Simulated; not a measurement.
System: Ti vacancy in TiAl (P4/mmm) (neutral cell). The step: Al moves across to the other sublattice, leaving an antisite beside a new vacancy; the atom moves 2.78 Å along (0.49, -0.49, -0.49) of the unit cell; from a vacant Ti site with 12 nearest neighbours to a vacant Al site with 12 nearest neighbours, Al on the Ti site 2.85 Å away; the moving atom starts with neighbours 2 Al at 2.82, 2 Al at 2.83; 2 Ti at 2.83, Ti at 2.84, 3 Ti at 2.85, Ti at 2.87 Å and ends with 3 Al at 2.86, Al at 2.88, 2 Al at 2.90, Al at 2.92; 2 Ti at 2.76, 2 Ti at 2.78 Å. DFT values are from the program (plane-wave PAW, 420 eV unless said) in a cell of 36 host sites, spin-restricted, static, with no finite-size correction. Forms of the defect that were not tried may lie lower. For the PBE band: the program found a first-order saddle point.

| Level | Forward barrier (eV) | Cost of the band or of the saddle's single point |
|---|---|---|
| CHGNet universal potential (has no charge state), its own band | 0.70 | - |
| PBE, a 2×2×2 k-point mesh shifted by half a step, band relaxed | 1.48 | about 40 core-minutes (a rough figure) |
| PBE, a 4×4×4 k-point mesh shifted by half a step, same geometries | 1.47 | roughly 7 core-minutes |
| r2SCAN at 500 eV, a 2×2×2 k-point mesh shifted by half a step, same geometries | ? | about 3 core-minutes (a rough figure) |

Problem. Some entries are withheld; supply them.

Solution. 
- r2SCAN at 500 eV, a 2×2×2 k-point mesh shifted by half a step, same geometries, Forward barrier (eV): 1.67

The program is a first-principles code.
